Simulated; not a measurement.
Results of r²SCAN-D4 (PAW) for rutile CoF2.

Numerical settings: plane-wave cutoff 560 eV, 8×8×10 k mesh (along the axes of the cell as run), Fermi–Dirac smearing 0.01 eV, spin-polarised with parallel moments, scalar-relativistic PAW data made under PBE.

Shape and atoms are relaxed at each volume.

Pressure at four volumes; x = ln(V/11.486 Å³). One pressure is withheld.

```tsv
V (Å³/atom)	x	P (GPa)
11.027	-0.0408	5.28
11.486	0.0000	-0.01
11.716	0.0198	-2.24
11.946	0.0393	?
```

Task: Pass a parabola P(x) through the three rows shown, estimate the bulk modulus and its pressure derivative near zero pressure, and predict the withheld pressure.

Result: Slopes between the rows: (-0.01 − (5.28))/(0.0000 − (-0.0408)) = -129.66 and (-2.24 − (-0.01))/(0.0198 − (0.0000)) = -112.63 GPa. Their difference over the span 0.0606 is c = 17.03/0.0606 = 281.0 GPa, so P(x) = 5.28 + (-129.66)(x − (-0.0408)) + 281.0 (x − (-0.0408))(x − (0.0000)). At the middle row B = −dP/dx = −[-129.66 + 281.0 × 0.0408] = 118.2 GPa, and B′ = dB/dP = 2c/B = 4.8. At x = 0.0393 the parabola gives -4.22 GPa; the run gives -4.23 GPa. The Birch–Murnaghan fit to the energies at all volumes has B0 = 118 GPa and B′ = 4.6.

Note: the moments were set parallel (ferromagnetic), whereas real CoF2 orders antiferromagnetically at low temperature; without U or exact exchange, gaps and moments of open d shells tend to come out too small; the bulk modulus comes from volumes at which shape and atoms were relaxed.
